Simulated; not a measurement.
Structures of equal composition on the (100) surface of 3C silicon carbide (Si plane on top): 1x1 symmetric dihydride; 1x1 canted dihydride. The slabs share one bottom face, and each structure is named by its start. These are constructed structures in small cells; real faces may alloy, dewet or reconstruct in larger ones, and not all known structures of the face are among them. Slabs of about 9 Å, Fermi-Dirac smearing of 0.025 eV. Bottom of the slabs: dihydride, held. Relaxed from the named starts with such symmetry as they have, on meshes of like density; energies extrapolated to zero smearing; spin only where a row says so; no spin-orbit coupling, no U. Brackets mark spin-polarised runs, whose order is one that fits the cell. Where a second, spin-polarised start was run, the lower counts.

These are PBE (plane waves to 420 eV, PAW) values and carry that method's errors.

### Question
Order them by energy per 1x1 cell (lowest first) at the level PBE.

### Answer
1x1 canted dihydride (0.000 eV), 1x1 symmetric dihydride (1.411 eV)
